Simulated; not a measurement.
**What strain tensor (xx, yy, zz, yz, xz, xy) = (−0.27, −0.88, +3.43, −1.02, −0.19, −0.73) % does to HgTe**

The parent structure is HgTe in the zinc blende structure (space group F-43m, No. 216; a = 6.651 Å). Axes: x, y, z lie along the cube axes.

Now apply this change: the symmetric strain tensor [-0.0027 -0.0072 -0.0019; -0.0072 -0.0088 -0.0101; -0.0019 -0.0101 0.0343], atoms relaxed at fixed cell.

Method: plane-wave PAW DFT at the PBE level (unnamed code 420 eV), no spin-orbit coupling. Γ-centred 12×12×12 mesh, Fermi–Dirac width 0.05 eV.

| quantity | base | changed | shift |
|---|---|---|---|
| volume per atom | 36.77 Å³ | 37.59 Å³ | +0.82 Å³ |
| space group | F-43m (No. 216) | P1 (No. 1) | – |
| energy relative to the base (free energy F) | 0 meV/atom | +5.2 meV/atom | +5.2 meV/atom |
| pressure (mean of the normal stresses, compression positive) | 0.0 GPa | -0.7 GPa | -0.7 GPa |
| band gap | zero | zero | – |
| valley order (the lowest conduction-band minima on the path, energy above the VBM, named in the base's zone) | – | Γ 0.03 eV; L along [111] 0.52 eV; L along [1-1-1] 0.64 eV; L along [11-1] 0.68 eV | – |
| stress (xx, yy, zz, yz, xz, xy; compression positive) (rough) | – | (-0.6, -0.5, -1.2, 0.4, 0.1, 0.3) GPa | – |

Final structure:

```yaml
crystal:
  lattice:
    - [-0.03026, 3.26231, 3.40563]
    - [3.31020, -0.05786, 3.43323]
    - [3.29224, 3.27196, -0.03990]
  atoms:
    - { symbol: Te, position: [0.75006, 0.74727, 0.74926] }
    - { symbol: Hg, position: [0.99994, 0.00273, 0.00074] }
```

Without a gap, meshes like the base's 12×12×12 leave anisotropic stresses uncertain by several tenths of a GPa, and small strain energies with them. With Hg and Te present, leaving out spin-orbit coupling can change the band edges. No phonon test of stability was made. All final runs are without spin polarisation. Gaps under 0.05 eV, about the width of the smearing, are given as zero. The zero or small gap of HgTe can change with the level of theory.
